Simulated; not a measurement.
# wurtzite BeO: the defect H_O

Method: PBE, PAW (plane waves to 420 eV). The supercell holds 96 host sites (3×2×2 repeats of the orthorhombic cell, which is twice the primitive one), with a 2×2×2 shifted k-point sampling for the final energies. Site at the start: the O site. Finite-size correction: monopole term and site-potential alignment. Dielectric constants: PBE linear response of the host. Finite-size and sampling errors can reach tenths of an eV here.  Spin–orbit coupling is left out. Each state is the lowest found from its start.

```csv
charge,moment (μB),largest move off a lattice site (Å),image correction with alignment (eV)
+1,not spin-polarised,0.22,0.18
0,1.0,0.52,0.00
−1,not spin-polarised,0.90,0.37
```

Transition levels above the valence-band maximum: ε(+1/0) = 6.02 eV; ε(0/−1) = 5.55 eV. On the lower envelope of the bound states, inside the gap: (+1/−1) at 5.78 eV; the others aren't thermodynamic.

Flagged in the runs: a host whose relaxation on this sampling wasn't shown to rest, a strain field that reaches the edge of the cell.
